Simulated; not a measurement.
Base system: C (space group P-3m1, No. 164; a = 2.455 Å, c = 24.125 Å; a cell from a computed database, its experimental status unchecked; a bilayer of graphene with vacuum above and below, its normal along the Cartesian z axis). Axes: x lies along a and z along c of the hexagonal cell.

Method: r2SCAN+rVV10, spin-orbit coupling left out.

Strains are applied to the cell and any free atomic positions relax.

One change was made to it. Results:

The pressure (mean of the normal stresses over the whole cell, vacuum included, compression positive) goes from zero to -4.4 GPa; the energy increases by 28 meV/atom.

Q: Name the change that was made.
A. isotropic strain +1.49 %
B. isotropic strain +2.05 %
C. uniaxial strain ε_zz = +0.50 %

A: B, isotropic strain +2.05 %. For comparison, the energy relative to the base in the other runs: isotropic strain +1.49 % gives +15 meV/atom; uniaxial strain ε_zz = +0.50 % gives 0.0 meV/atom.

The k-mesh is 15 × 15 × 2. Strain along z mostly widens the vacuum, so it hardly changes the energy. No phonon test of stability was made. This is not the structure that C has at room temperature and ambient pressure.
